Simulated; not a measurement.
Surface energy of the (210) surface of RuAl in its 1x1 cell (cut with top plane Al, bottom plane Ru), outermost plane spacing 0.67 Å in the ideal cut, worked from total energies, which count from the potentials' own zero.

Method: PBE (plane waves to 420 eV, PAW).

Slab: 16 atoms, Al8Ru8, 10.1 Å thick at the start (thin: gaps and levels are the slab's own); k 12x6x1, smearing 0.1 eV, dipole-corrected; all atoms relaxed; start symmetry kept, larger cells not searched; no spin, no spin-orbit, no U.

```
quantity                                               value
--------------------------------------------  --------------
slab, Al8Ru8                                  -51333.4791 eV
bulk cell, AlRu, on the slab's in-plane mesh   -6417.4703 eV
area of one face                                   20.173 Å²
```

What surface energy follows, as the mean over the slab's two faces?

the slab holds N = 8 bulk cells, so E(slab) − N·E(bulk) = 6.283 eV. Divided by 2A = 40.35 Å² this is 155.7 meV/Å², and with 1 eV/Å² = 16.02 J/m², γ = 2.50 J/m².
